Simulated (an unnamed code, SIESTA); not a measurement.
An unnamed-code input for a self-consistent single point of Na₂Se (Fm-3m, 3 atoms in the cell) (DFT, PBEsol with spin-orbit coupling, plane waves, default PAW files made with PBE):

Unnamed-code input:
```yaml
crystal:
  lattice:
    - [0.00000000, 3.37977500, 3.37977500]
    - [3.37977500, 0.00000000, 3.37977500]
    - [3.37977500, 3.37977500, 0.00000000]
  atoms:
    - { symbol: Na, position: [0.25000000, 0.25000000, 0.25000000] }
    - { symbol: Na, position: [0.75000000, 0.75000000, 0.75000000] }
    - { symbol: Se, position: [0.00000000, 0.00000000, 0.00000000] }
basis:
  ecutwfc: 420.0
kpoints:
  mp_grid: { grid: [7, 7, 7] }
hamiltonian:
  xc: pbesol
  pseudopotentials: { kind: paw }
magnetization:
  noncollinear: true
  spin_orbit: true
scf:
  occupations: { method: fermi_dirac, width: 0.05 }
output:
  forces: true
  eigenvalues: true
  stress: true
```

Write the same calculation as an input for SIESTA.

One input that does it (others would too):

```
# files in the folder: Na.psml Se.psml (PseudoDojo PBEsol fully relativistic)
SystemName  Na2Se
SystemLabel na2se

NumberOfAtoms                3
NumberOfSpecies              2
%block ChemicalSpeciesLabel
  1 11 Na
  2 34 Se
%endblock ChemicalSpeciesLabel
LatticeConstant              1.0 Ang
%block LatticeVectors
     0.000000000    3.379775000    3.379775000
     3.379775000    0.000000000    3.379775000
     3.379775000    3.379775000    0.000000000
%endblock LatticeVectors
AtomicCoordinatesFormat      Bohr
%block AtomicCoordinatesAndAtomicSpecies
     3.193424556    3.193424556    3.193424556  1
     9.580273669    9.580273669    9.580273669  1
     0.000000000    0.000000000    0.000000000  2
%endblock AtomicCoordinatesAndAtomicSpecies

XC.functional                GGA
XC.authors                   PBEsol
PAO.BasisSize                DZP
PAO.EnergyShift              0.005 Ry
MeshCutoff                   300 Ry
%block kgrid.MonkhorstPack
    7   0   0  0.0
    0   7   0  0.0
    0   0   7  0.0
%endblock kgrid.MonkhorstPack
OccupationFunction           FD
ElectronicTemperature        50.0 meV
Spin                         spin-orbit
%block DM.InitSpin
  1 0.00 0.00 0.00
  2 0.00 0.00 0.00
  3 0.00 0.00 0.00
%endblock DM.InitSpin

MaxSCFIterations             150
SCF.Mixer.Method             Pulay
SCF.Mixer.Weight             0.2
SCF.Mixer.History            6
SCF.DM.Tolerance             1.0E-04
Diag.ParallelOverK           true
WriteForces                  true
```

Basis, cutoffs, solver keys and any potentials are the target program's own. This input uses DFT, GGA PBEsol with spin-orbit coupling, numerical atomic orbitals DZP, PseudoDojo PBEsol fully relativistic norm-conserving potentials (rewritten from UPF to PSML). Both were run: gap on the mesh 1.899 eV in the unnamed code and 1.954 in SIESTA; size of the net moment 0.00 μB/atom in the unnamed code and 0.00 in SIESTA.

On SIESTA: the starting cell comes from a database of computed structures (which also holds hypothetical and non-ambient phases and stackings), without a prior relaxation at this level. Values carry the incompleteness of an atom-centred basis.

On the unnamed code: the starting cell comes from a database of computed structures (which also holds hypothetical and non-ambient phases and stackings), without a prior relaxation at this level.
